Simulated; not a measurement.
An H-capped Ge nanowire along [112], 24 atoms a period besides the caps, stretched and compressed along its axis from its relaxed period of 7.079 Å, atoms relaxed at each length.

All values below come from PBE (plane waves to 420 eV, PAW). Mesh 1×1×6. No spin polarisation. It repeats along c; a and b span vacuum. An idealised model, cut from the bulk lattice. One short period constrains its shape; lower forms weren't sought. Values not marked SOC lack spin–orbit coupling. Buckling under compression is shut out by the short period. Energies are free energies at a Fermi–Dirac width of 0.02 eV, from the unstrained cell.

```csv
strain (%),energy (meV a period),axial force (nN),PBE gap (eV)
-3.0,+118,-1.82,2.29
-1.5,+29,-0.89,2.23
0.0,0,+0.01,2.14
+1.5,+30,+0.92,2.03
+3.0,?,?,?
+6.0,?,?,?
```

Fill in the missing entries.


- +3.0, energy (meV a period): +118
- +3.0, axial force (nN): +1.77
- +3.0, PBE gap (eV): 1.92
- +6.0, energy (meV a period): +463
- +6.0, axial force (nN): +3.41
- +6.0, PBE gap (eV): 1.68
